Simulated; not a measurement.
F on the 1x1 (0001) surface of hexagonal WC (cut with top plane W), one in a 2x2 cell: adsorption energies (eV for each) against ½ F2(g) (plane waves, PAW). Structures relaxed with PBE; the other functionals are single points on them, with slab and gas at the same level. No dispersion, zero-point or thermal terms. Rows are starts at which the adsorbate stayed; left out, since it moved away, changed or didn't bind there, or the run didn't converge: bridge W-W (span 2.9 Å).

Host crystal: hexagonal WC, a metal or without a clear band gap (PBE).

Slab: 29 atoms, 8.4 Å thick at the start under the adsorbate (thin: gaps and levels are the slab's own); k 6x6x1, smearing 0.1 eV, dipole-corrected; 12 atoms held, the rest relaxed; each run with such symmetry as its start has; no spin, no spin-orbit, no U, no dispersion correction.

```tsv
site	PBE	RPBE	r2SCAN
top W	-3.36	___	-3.47
over C at depth 1.4 Å	-3.79	___	-4.21
hollow W-W-W	-3.39	___	-3.57
```

Complete the blanks.


- top W, RPBE: -3.21
- over C at depth 1.4 Å, RPBE: -3.54
- hollow W-W-W, RPBE: -3.17

RPBE moves the energies by 0.20 eV on average against PBE and puts 'over C at depth 1.4 Å' lowest, as PBE does. r2SCAN moves the energies by -0.24 eV on average against PBE and puts 'over C at depth 1.4 Å' lowest, as PBE does.

The program is a code for electronic structure.
